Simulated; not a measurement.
Short convergence ladders for AgSbTe₂ (R-3m, 4 atoms in the cell)

```
AgSbTe2
1.0
    2.19820     1.26913     6.99706
   -2.19820     1.26913     6.99706
    0.00000    -2.53826     6.99706
Ag Sb Te
1 1 2
Direct
  0.50000   0.50000   0.50000
  0.00000   0.00000   0.00000
  0.24632   0.24632   0.24632
  0.75368   0.75368   0.75368
```

Base method: LDA (PW92), default PAW files made with PBE (plane waves).

Base settings: basis.ecutwfc = 420 eV; kpoints.mp_grid.grid = 7 7 7; hamiltonian.xc = lda; hamiltonian.pseudopotentials = {kind: paw} (the program's default PAW files); scf.occupations.method = gaussian; scf.occupations.width = 0.1 eV.

Core times come from one kind of shared machine, to one figure; runs under 30 s give none.

**Zone-centre phonons against the cutoff**

In this ladder: phonons.method = dfpt.

The mesh stays at the base's, so the ladder's end is converged at best in this setting alone.

Frequencies are those of the unrelaxed cell, without the LO-TO term of polar crystals.

Only quantities that move along the ladder and can be compared are tabulated.

```tsv
basis.ecutwfc	highest zone-centre frequency (cm⁻¹)	lowest optical frequency (cm⁻¹)	core time / last (rough)
210 eV	144.7	-32.4	0.2
250 eV	126.0	41.7	0.3
295 eV	127.5	31.6	0.5
420 eV	126.8	28.6	0.7
505 eV	126.7	28.5	1
```

Coarsest basis.ecutwfc that holds the lowest optical frequency within 1 cm⁻¹ of the last step, with all finer ones: 420 eV; the step before is off by 3.1 cm⁻¹.

Coarsest basis.ecutwfc that holds the highest zone-centre frequency within 2 cm⁻¹ of the last step, with all finer ones: 250 eV, at about 0.3 of the last step's time; the step before is off by 18 cm⁻¹.

**The force threshold of a relaxation**

On AgSbTe2 (R3m, 4 atoms in the cell): one atom moved by 0.15 angstrom.

In this ladder: relax = atoms.

The mesh stays at the base's, so the ladder's end is converged at best in this setting alone.

Only quantities that move along the ladder and can be compared are tabulated.

| relax.f_tol | free energy less the last step's (meV/atom) | largest force left (eV/Å) | relaxation steps | core time / last (rough) |
|---|---|---|---|---|
| 0.2 eV/Å | 0.54 | 0.0297 | 3 | 0.5 |
| 0.05 eV/Å | 0.54 | 0.0297 | 4 | 0.7 |
| 0.02 eV/Å | 0.01 | 0.0171 | 5 | 0.8 |
| 0.005 eV/Å | 0.00 | 0.0042 | 6 | 0.8 |
| 0.001 eV/Å | 0.00 | 0.0003 | 6 | 1 |

Coarsest relax.f_tol that holds the free energy within 0.05 meV/atom of the last step, with all finer ones: 0.02 eV/Å; the step before is off by 0.54 meV/atom.

Coarsest relax.f_tol that holds the largest force left within 0.02 eV/Å of the last step, with all finer ones: 0.02 eV/Å; the step before is off by 0.029 eV/Å.

Two neighbours can agree and both be off: 0.2 eV/Å and 0.05 eV/Å differ by 0.00 meV/atom in the free energy, yet lie about 0.54 meV/atom from the last step.

On the base run: the starting cell comes from a database of computed structures (which also holds hypothetical and non-ambient phases and stackings), without a prior relaxation at this level. Its lattice was rescaled by up to half a per cent. In the base run, with a pressure of about -5 GPa the cell is away from its equilibrium volume at this level. The run gives no clean gap (levels at the Fermi energy touch, overlap or are partly filled at this smearing), which alone does not show that the compound is a metal.

Keys are those of the program.
